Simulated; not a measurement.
GePd (model structure, started from the NiAs type, P6₃/mmc, No. 194, 4 atoms in the cell): properties by level of theory

| level (code) | equilibrium lattice constant a (Å) | lattice parameter c (Å) | enthalpy of formation (eV/atom) |
|---|---|---|---|
| PBE | 3.730 | (withheld) | -0.356 |
| PBEsol | 3.759 | 5.423 | (withheld) |
| PBE-D3(BJ) | 3.673 | 5.715 | -0.368 |

Task: Fill in the missing entries.

Result: 
- PBE, lattice parameter c (Å): 5.749
- PBEsol, enthalpy of formation (eV/atom): -0.401

The program's density-functional and Hartree–Fock values are scalar-relativistic unless marked +SOC, with PAW data made under PBE.

Static lattice: no zero-point or thermal effects.

The PBEsol cell is much flatter (smaller c/a) than the PBE and PBE-D3(BJ) cells. The relaxations may have ended in different minima of the cell shape, so the differences in a and c needn't come from the functional alone.

A model structure was made by putting elements into a prototype or built by hand; it is no filed structure, need not be a known phase, and can be a saddle point held by its symmetry.
